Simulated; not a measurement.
**Several settings converged on a (001) slab of BaSi2 (cut from a parent of space group no. 164; 6 atoms in the cell)**

```
CELL_PARAMETERS angstrom
      4.04172     0.00000     0.00000
     -2.02086     3.50023     0.00000
      0.00000     0.00000    24.07272
ATOMIC_POSITIONS crystal
  Ba 0.00000 0.00000 0.38821
  Si 0.66667 0.33333 0.29079
  Si 0.33333 0.66667 0.48564
  Ba 0.00000 0.00000 0.61179
  Si 0.66667 0.33333 0.51436
  Si 0.33333 0.66667 0.70921
```

Base method: PBEsol, default PAW files made with PBE (plane waves).

Base settings: basis.ecutwfc = 420 eV; kpoints.mp_grid.grid = 9 9 1; hamiltonian.xc = pbesol; hamiltonian.pseudopotentials = {kind: paw} (the program's default PAW files); scf.occupations.method = gaussian; scf.occupations.width = 0.1 eV.

The count of work is k-points × plane waves × bands × iterations; it is no time. 

**The k-point mesh**

Only quantities that move along the ladder and can be compared are tabulated.

| kpoints.mp_grid.grid | free energy less the last step's (meV/atom) | largest difference of a force vector from the last step's (eV/Å) | count of work / last |
|---|---|---|---|
| 2 2 1 | -60.46 | 1.096 | 0.052 |
| 3 3 1 | -14.94 | 0.261 | 0.056 |
| 4 4 1 | 40.17 | 0.128 | 0.084 |
| 5 5 1 | -3.76 | 0.068 | 0.094 |
| 6 6 1 | -1.56 | 0.065 | 0.13 |
| 7 7 1 | -1.46 | 0.067 | 0.13 |
| 8 8 1 | 2.85 | 0.033 | 0.16 |
| 9 9 1 | 0.14 | 0.010 | 0.20 |
| 11 11 1 | -1.15 | 0.027 | 0.30 |
| 13 13 1 | -0.17 | 0.012 | 0.39 |
| 15 15 1 | -0.14 | 0.005 | 0.51 |
| 18 18 1 | -0.01 | 0.002 | 0.61 |
| 21 21 1 | 0.01 | 0.002 | 0.90 |
| 24 24 1 | 0.00 | 0.000 | 1.0 |

Coarsest kpoints.mp_grid.grid that holds the forces within 0.02 eV/Å of the last step, with all finer ones: 13 13 1, at 0.39 of the last step's count of work; the step before is off by 0.027 eV/Å.

Coarsest kpoints.mp_grid.grid that holds the free energy within 5 meV/atom of the last step, with all finer ones: 5 5 1, at 0.094 of the last step's count of work; the step before is off by 40 meV/atom.

**The depth of the slab**

On a (001) slab of BaSi2 (cut from a parent of space group no. 164; 3 atoms in the cell), and deeper slabs.

Surface energy = (E_slab − N e_bulk)/2A, with e_bulk from the bulk crystal on its finest mesh (394 k-points); errors per atom of slab and bulk, whose meshes differ, grow with N.

The mesh stays at the base's, so the ladder's end is converged at best in this setting alone.

Only quantities that move along the ladder and can be compared are tabulated.

| atoms | unrelaxed surface energy (J/m²) | count of work / last |
|---|---|---|
| 3 | 3.236 | 0.049 |
| 6 | 3.340 | 0.14 |
| 9 | 3.352 | 0.25 |
| 12 | 3.352 | 0.45 |
| 15 | 3.353 | 0.65 |
| 18 | 3.354 | 1.0 |

Smallest size that holds the unrelaxed surface energy within 0.1 J/m² of the last step, with all finer ones: 6, at 0.14 of the last step's count of work; the step before is off by 0.12 J/m².

On the base run: the starting cell comes from a database of computed structures (which also holds hypothetical and non-ambient phases and stackings), without a prior relaxation at this level. The slab is cut from that crystal, and its faces are unrelaxed. Its lattice was rescaled by up to half a per cent. Spin polarisation is off, though cut faces can carry moments; the slab shows no gap.

Keys are those of the program.
